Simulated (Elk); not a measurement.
## How far to go with the k-point mesh at a smearing width of 0.02 eV: K (Im-3m, 1 atom in the cell)

```
CELL_PARAMETERS angstrom
     -2.65320     2.65320     2.65320
      2.65320    -2.65320     2.65320
      2.65320     2.65320    -2.65320
ATOMIC_POSITIONS crystal
  K  0.00000 0.00000 0.00000
```

Computed with PBE, all-electron FP-LAPW, Elk's shipped species files, APW+lo basis with extra local orbitals (Elk 10.2.4).

Base settings: xctype = 20; rgkmax = 8; swidth = 0.00367493 Ha; ngridk = 4 4 4; gmaxvr = 16 1/bohr; nxlo = 2; lorbcnd = true; lmaxi = 2; maxscl = 100.

In this ladder: swidth = 0.000734986 Ha.

Only quantities that move along the ladder and can be compared are tabulated.

The starting cell has typed, rounded lattice constants, without a prior relaxation at this level. Its lattice was rescaled by up to half a per cent. Values depend on the basis (sphere radii, cutoffs, local orbitals), which need not be converged. Without a gap the base mesh of 4 4 4 is coarse (it stands for a supercell whose shortest vector is 18 Å).

Steps (ngridk): 3 3 3; 4 4 4; 5 5 5; 6 6 6; 7 7 7; 8 8 8; 10 10 10; 12 12 12; 14 14 14; 17 17 17.

### Question
What is the coarsest ngridk that holds the free energy within 1 meV/atom of the last step, with all finer ones?

### Answer
14 14 14; the step before is off by 1.2 meV/atom.

```csv
ngridk,free energy less the last step's (meV/atom)
3 3 3,-91.14
4 4 4,68.31
5 5 5,1.47
6 6 6,20.58
7 7 7,-1.62
8 8 8,5.96
10 10 10,2.98
12 12 12,1.18
14 14 14,-0.08
17 17 17,0.00
```
